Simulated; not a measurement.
## What one layer a cell, next layer not shifted, start Pmmn does to PbS

Take PbS (space group Cmcm, No. 63; a = 4.129 Å, b = 11.736 Å, c = 4.260 Å; a cell from a computed database, its experimental status unchecked; a layered crystal) as the base.

It is then changed as follows: the layers are restacked (one layer a cell, next layer not shifted, start Pmmn; a/√3 is a third of the long diagonal of a hexagonal layer's cell, and shifts in brackets are in units of the in-plane vectors) and relaxed.

Calculations: r2SCAN+rVV10 (PAW; 500 eV plane waves; without spin-orbit coupling), earlier PAW set. k-mesh 10×10×10 (Γ-centred); smearing 0.05 eV (Fermi–Dirac), for the changed cell.

The volume per atom rises by 0.42 Å³ (25.81 Å³ → 26.23 Å³) and the density decreases by 0.124 g/cm³ to 7.57 g/cm³. The space group goes from Cmcm (No. 63) to Fm-3m (No. 225) and the shortest interatomic distance increases by 0.288 Å (2.683 Å → 2.971 Å). The energy drops by 20 meV/atom and the band gap decreases by 0.747 eV (1.34 eV → 0.60 eV). The gap character (in this cell's own zone, which can be folded) comes out as direct at L.

Spin-orbit coupling, missing from the scalar runs, can matter with Pb. Whether these cells are dynamically stable was not tested. The Cmcm base is not the structure that PbS has at room temperature and ambient pressure. The restacked cell did not stay layered: it relaxed to rock salt, which is that structure (galena). k-point labels follow each cell's own Brillouin zone.
